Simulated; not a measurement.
The parent structure is PbS in the rock salt structure (space group Fm-3m, No. 225; a = 5.903 Å). Axes: x, y, z lie along the cube axes.

The values are results of DFT with PBEsol, PAW potentials and a 420 eV plane-wave cutoff, no spin-orbit coupling, not measurements.

A first run, uniaxial strain ε_xx = +0.72 %, gives secant values C11 ≈ 140 GPa and C12 ≈ 16 GPa from its stress. A second run applies isotropic strain +0.90 %.

Q: What does linear elasticity predict for the bulk modulus −ΔP/(ΔV/V₀) in the second run, and what does the run give?

A: Linear elasticity: (C11 + 2 C12)/3 = 57 GPa. The run gives 56 GPa; any difference comes from nonlinear terms at these strains and numerical noise.

Stability against distortions to lower symmetry was not tested.
